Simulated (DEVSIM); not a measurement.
Structure: TiN/Si3N4/p-Si capacitor, at 250 K.

| layer (left to right) | material | thickness (nm) | Na (cm⁻³) |
|---|---|---|---|
| 1 | Si3N4 | 9.20 | - |
| 2 | Si | 8700 | 4.4e15 |

Metal gate on the left, work function 4.7 eV. Fixed charge at the semiconductor interface 0 cm⁻² (in units of +e); no interface traps.

Constants are typed, rounded textbook-type inputs, not results; the design itself was drawn at random and stands for no fabricated device. Values at 300 K; Nc and Nv go as T^1.5, mobilities as T to minus their exponent, the gap by Varshni's rule with the affinity fixed.

| parameter | Si3N4 | Si |
|---|---|---|
| gap (eV) | 5.1 | 1.124 |
| affinity (eV) | 2.1 | 4.05 |
| permittivity | 7.5 | 11.7 |
| Nc (cm⁻³) | - | 2.86e19 |
| Nv (cm⁻³) | - | 3.1e19 |
| Varshni α (eV/K) | - | 0.000473 |
| Varshni β (K) | - | 636 |

Simulated with DEVSIM: 1D Poisson equation in equilibrium, Boltzmann statistics, complete ionisation; no quantum confinement or tunnelling. Metal contacts follow the ideal Schottky-Mott rule: no Fermi-level pinning, no interface dipoles.

Base results: threshold voltage (band bending 2φF) (V) 0.51; flat-band voltage (V) -0.30; capacitance of the dielectric stack (μF/cm²) 0.722; minimum of the low-frequency capacitance (μF/cm²) 0.0233.

### Question
What follows from this one change: substrate doping 4.4e+15 → 2.2e+14 cm^-3?

### Answer
threshold voltage (band bending 2φF) 0.51 → 0.41 V; flat-band voltage -0.30 → -0.24 V; capacitance of the dielectric stack little changed (0.722 μF/cm²); minimum of the low-frequency capacitance 0.0233 → 0.00598 μF/cm².

### Question
What follows from this one change: Si3N4 thickness 0.0092 → 0.011 μm?

### Answer
threshold voltage (band bending 2φF) little changed (0.52 V); flat-band voltage little changed (-0.30 V); capacitance of the dielectric stack 0.722 → 0.604 μF/cm²; minimum of the low-frequency capacitance little changed (0.0232 μF/cm²).

### Question
What follows from this one change: fixed charge 0 → -7.95e+11 cm^-2?

### Answer
threshold voltage (band bending 2φF) 0.51 → 0.69 V; flat-band voltage -0.30 → -0.12 V; capacitance of the dielectric stack little changed (0.722 μF/cm²); minimum of the low-frequency capacitance little changed (0.0232 μF/cm²).

### Question
What follows from this one change: interface trap density 0 → 2e+12 cm^-2 eV^-1?

### Answer
threshold voltage (band bending 2φF) 0.51 → 0.68 V; flat-band voltage -0.30 → -0.47 V; capacitance of the dielectric stack little changed (0.722 μF/cm²); minimum of the low-frequency capacitance 0.0233 → 0.233 μF/cm².

### Question
What follows from this one change: gate work function 4.7 → 4.55 eV?

### Answer
threshold voltage (band bending 2φF) 0.51 → 0.36 V; flat-band voltage -0.30 → -0.45 V; capacitance of the dielectric stack little changed (0.722 μF/cm²); minimum of the low-frequency capacitance little changed (0.0237 μF/cm²).
